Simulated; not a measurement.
A self-consistent single point of a (001) slab of AgI (cut from a parent of space group no. 186; 8 atoms in the cell) with the unnamed code.

Level of theory: PBE-D3BJ-ATM (plane waves, PAW; the unnamed code).

```yaml
crystal:
  lattice:
    - [4.50628, 0.00000, 0.00000]
    - [-2.25314, 3.90255, 0.00000]
    - [0.00000, 0.00000, 23.80120]
  atoms:
    - { symbol: Ag, position: [0.00000, 0.00000, 0.30663] }
    - { symbol: Ag, position: [0.00000, 0.00000, 0.62725] }
    - { symbol: Ag, position: [0.66667, 0.33333, 0.37267] }
    - { symbol: Ag, position: [0.33333, 0.66667, 0.69330] }
    - { symbol: I, position: [0.00000, 0.00000, 0.74791] }
    - { symbol: I, position: [0.00000, 0.00000, 0.42729] }
    - { symbol: I, position: [0.66667, 0.33333, 0.25209] }
    - { symbol: I, position: [0.33333, 0.66667, 0.57271] }
```

Reference input (self-consistent single point, DFT, PBE, plane waves, default PAW files): kpoints.mp_grid.grid = 9 9 1; hamiltonian.xc = pbe; hamiltonian.pseudopotentials = {kind: paw} (the program's default PAW files); scf.occupations.method = methfessel_paxton; scf.occupations.width = 0.1 eV. This run's input differs from it in these lines:

```diff
@@ -18,2 +18,3 @@
   xc: pbe
+  dispersion: d3bjatm
   pseudopotentials: { kind: paw }
```

The program printed (abridged):

```
SCF iter   1: F=—  HF=-60418.184486 eV  |F-HF|=—  |Δ(HF+E_count)|=         —  Δρ=7.74e-4  dr2=5.15e-3  ethr=1.77e-3  ⟨swp⟩=8.2  Hψ=4571  notcnv=0  defer=18
all-band conjugate gradients solve this SCF's bands
preconditioner: auto → Resta (q_TF=auto, 2.284 Å⁻¹)
SCF iter   2: F=—  HF=-60418.186278 eV  |F-HF|=—  |Δ(HF+E_count)|=   1.79e-3  S|Δr|=    0.00e0  Δρ=4.95e-4  dr2=2.45e-3  ethr=3.58e-6  ⟨swp⟩=3.0  Hψ=2476  notcnv=0  defer=23
   [... lines left out ...]
SCF iter   5: F=—  HF=-60418.187190 eV  |F-HF|=—  |Δ(HF+E_count)|=   2.58e-4  S|Δr|=    0.00e0  Δρ=2.91e-5  dr2=4.28e-6  ethr=2.74e-8  ⟨swp⟩=2.0  Hψ=1369  notcnv=0  defer=28
SCF iter   6: F=—  HF=-60418.187193 eV  |F-HF|=—  |Δ(HF+E_count)|=   2.66e-6  S|Δr|=    0.00e0  Δρ=1.88e-5  dr2=1.63e-6  ethr=2.97e-9  ⟨swp⟩=2.0  Hψ=1780  notcnv=0  defer=28
SCF iter   7: F=-60418.187193 eV  HF=-60418.187192 eV  |F-HF|=1.84e-7  |Δ(HF+E_count)|=   1.03e-7  S|Δr|=    0.00e0  Δρ=4.22e-6  dr2=9.53e-8  ethr=6.94e-11  ⟨swp⟩=12.2  Hψ=6186  notcnv=0
SCF 1 converged in 7 iterations: F = -60418.187193 eV  dr2 = 9.53e-8
Stability not checked (fill_not_monotonic)
Free energy (F): -60418.187193 eV
Internal energy: -60418.187193 eV  (E = F + TS)
E sigma→0 (E₀):  -60418.187193 eV
Fermi energy:    3.176173 eV
--- Forces (eV/Å), atoms counted from 1 ---
  atom   1  Ag     0.00000000     0.00000000    -0.00694282
  atom   2  Ag     0.00000000    -0.00000000    -0.04694589
  atom   3  Ag     0.00000000    -0.00000000     0.05897205
  atom   4  Ag     0.00000000     0.00000000     0.01290418
  atom   5  I      0.00000000     0.00000000    -0.03011075
   [... lines left out ...]
  atom   8  I      0.00000000    -0.00000000    -0.01711902
--- Stress (GPa, compression-positive) ---
       -0.519848       0.000000       0.000000
        0.000000      -0.519848       0.000000
        0.000000       0.000000      -0.236856
  P = ⅓ Tr σ = -0.4255 GPa (-4.255 kbar)
  The stress holds the Pulay correction. Without it, at fixed plane waves, as pw.x and ABINIT print it: P = -0.4456 GPa
```

The run converged in 7 iterations. Against the reference run the largest force goes from 0.084 to 0.059 eV/Å and the gap on the mesh stays at 1.830 eV.

The starting cell comes from a database of computed structures (which also holds hypothetical and non-ambient phases and stackings), without a prior relaxation at this level. The crystal is a layered form of AgI, built of I–Ag–Ag–I sheets, and not the wurtzite phase, which has the same space group. The slab holds two such sheets, and its faces are unrelaxed. Spin-orbit coupling is off. Spin polarisation is off, though cut faces can carry moments; a gap of a slab can lie between surface states. The two faces of this cut differ, and no dipole correction was used.

Cost on one core of a shared machine: roughly 30 s.

Keys are those of the unnamed code.
